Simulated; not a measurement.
A computed series for K2S: response to strain

Consider K2S in the anti-fluorite structure (space group Fm-3m, No. 225; a = 7.462 Å).

Strains are applied to the cell and any free atomic positions relax.

The values are results of PBE (PAW, no spin-orbit coupling), not measurements.

| isotropic strain (%) | pressure (GPa) |
|---|---|
| -2 | 1.3 |
| -1.5 | 0.9 |
| -1 | 0.6 |
| 0 | 0.0 |
| 0.5 | -0.3 |
| 1.5 | ? |
| 2 | -0.9 |
| 2.5 | -1.1 |
| 3 | -1.3 |

Fit P = P₀ − Bδ + Cδ² with δ = (1 + ε)³ − 1 to the rows shown and predict the withheld row.

Least squares on the printed values gives P₀ = 0.0 GPa, B = 18.6 GPa, C = 53.5 GPa (largest residual 0.0 GPa); this predicts -0.7 GPa, and the run gives -0.7 GPa, in agreement.

No phonon test of stability was made.
